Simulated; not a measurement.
Start of a relaxation of bcc Ta (1 1 0) on silicon (0 0 1) (film strained to the substrate, started from cuts of the bulks and a machine-learned relaxation; slabs Si36 and Ta24, which can lie off the formulas), prepared with a machine-learned potential:

```xyz
60
Lattice="5.4700 0.0000 -0.0525 2.7350 8.2050 -0.3280 0.1916 1.2826 25.4577" Properties=species:S:1:pos:R:3 pbc="T T T"
Si     2.6147     7.8068     1.8113
Si     2.2302     2.9714     1.0030
Si     4.9732     5.0369     1.6799
Si     1.7413     0.4404     0.9743
Si     4.7821     2.8768     0.8701
Si     6.1925     6.8412     0.8339
Si     5.3259     7.8427     4.4746
Si     5.3599     2.4075     4.6245
Si     2.5126     5.0730     4.5673
Si     3.9786     0.9884     3.4058
Si     1.1315     3.7819     3.1141
Si     3.8546     6.4130     3.2292
Si     2.6099     7.9436     7.1992
Si     2.6193     2.4706     7.4038
Si     5.3333     5.2025     7.2798
Si     1.2406     1.0687     6.0998
Si     3.9592     3.7830     5.9576
Si     6.6864     6.5176     5.8633
Si     5.3575     8.0461     9.8992
Si     5.3708     2.5697    10.1036
Si     2.6462     5.2983    10.0267
Si     3.9907     1.1538     8.8045
Si     1.2580     3.8851     8.7283
Si     3.9855     6.6236     8.5998
Si     2.5930     8.1569    12.6354
Si     2.6512     2.6700    12.9086
Si     5.4468     5.3838    12.7137
Si     1.2647     1.2648    11.5689
Si     4.0248     3.9720    11.4427
Si     6.7455     6.7174    11.2737
Si     5.1334     8.2542    15.3316
Si     5.4460     2.7298    15.4527
Si     2.9886     5.4449    15.4345
Si     3.9592     1.2816    14.4168
Si     1.3705     4.1641    14.3455
Si     4.0336     6.8192    13.9293
Ta     4.7784     4.2753    17.3486
Ta     1.9859     4.0489    17.2573
Ta     6.8087     6.9034    17.0734
Ta     4.0683     6.8993    17.2475
Ta     0.6730     1.3566    17.5193
Ta     3.4655     1.5765    17.3296
Ta     1.3929     2.9186    19.7855
Ta     4.1476     2.9061    19.7373
Ta     3.1314     5.5880    19.6133
Ta     5.9066     5.6434    19.6094
Ta     5.0934     8.3726    19.4497
Ta     7.7904     8.3246    19.4651
Ta     3.2132     1.5972    22.0745
Ta     0.4639     1.5548    22.2063
Ta     5.0922     4.3593    22.1767
Ta     2.3651     4.3694    22.1681
Ta     6.9412     7.0514    22.0364
Ta     4.1670     7.0230    21.9216
Ta     8.0485     8.5324    24.4072
Ta     5.2009     8.4485    24.0441
Ta     1.1505     3.1207    24.4423
Ta     3.8602     2.8107    24.5063
Ta     3.6050     5.7290    24.5477
Ta     6.3530     5.9032    24.7085
```

Calculation: PBE (plane waves to 420 eV, PAW). Spin–orbit coupling is left out; the runs are not spin-polarised. Its k-point mesh 5×3×1, Fermi–Dirac width 0.05 eV.

Held fixed: cell quantities a, b, gamma; free forces relaxed under 0.04 eV/Å.

### Question
What does it relax into, and how much energy is released?

### Answer
The energy falls by 3.055 eV, and the end has space group P1.

```xyz
60
Lattice="5.4700 0.0044 0.0568 2.7350 8.2047 -0.3365 0.6999 1.0795 25.2784" Properties=species:S:1:pos:R:3 pbc="T T T"
Si     3.1173     7.6471     1.3346
Si     2.1463     3.2146     1.0673
Si     5.4002     4.8702     2.2845
Si     2.9093     0.6727     1.2109
Si     4.6757     3.1039     1.0129
Si     6.6468     6.1909     0.9002
Si     5.5935     7.7008     4.3809
Si     5.5198     2.1891     4.5908
Si     2.8049     5.0175     4.6394
Si     4.2939     0.6743     3.1717
Si     1.5145     3.5832     3.3270
Si     3.9939     6.4183     3.1904
Si     2.7718     7.8313     7.1134
Si     2.7597     2.3481     7.3460
Si     5.5155     5.0729     7.3309
Si     1.4309     0.9106     6.0023
Si     4.2007     3.6495     5.9663
Si     6.8379     6.3993     5.9236
Si     5.4461     7.9590     9.8815
Si     5.4522     2.4777    10.1615
Si     2.8085     5.1744     9.9686
Si     4.1151     1.0565     8.8071
Si     1.4099     3.7547     8.6928
Si     4.1123     6.5223     8.5552
Si     2.6100     8.0000    12.4757
Si     2.6127     2.7148    12.9084
Si     5.6050     5.3357    12.7841
Si     1.3384     1.1936    11.5554
Si     4.1279     3.9315    11.5120
Si     6.8274     6.5710    11.2084
Si     4.8126     8.6561    15.0121
Si     5.7204     2.1318    15.2713
Si     3.6445     5.0264    15.2409
Si     3.9388     1.2163    14.1406
Si     1.3849     4.1900    14.5124
Si     4.0907     6.7801    13.8447
Ta     5.4082     4.0495    17.0870
Ta     2.6541     3.9684    17.2682
Ta     7.2906     6.7467    17.1490
Ta     4.5679     6.7946    16.9972
Ta     1.0248     1.3232    17.5147
Ta     3.7791     1.2667    17.2030
Ta     1.8426     2.7947    19.7251
Ta     4.5587     2.7655    19.6341
Ta     3.6308     5.4971    19.5063
Ta     6.3638     5.4992    19.5339
Ta     5.4765     8.2134    19.3904
Ta     8.1961     8.2083    19.4937
Ta     3.5996     1.4721    22.0846
Ta     0.8603     1.5044    22.0825
Ta     5.4382     4.2523    21.9901
Ta     2.7012     4.2453    21.9838
Ta     7.2674     6.9654    21.8900
Ta     4.5273     6.9718    21.8838
Ta     8.1679     8.5118    24.1722
Ta     5.4131     8.4008    24.3066
Ta     1.6725     2.8973    24.5175
Ta     4.4148     2.9611    24.3269
Ta     3.6554     5.7650    24.3473
Ta     6.3804     5.6837    24.3460
```
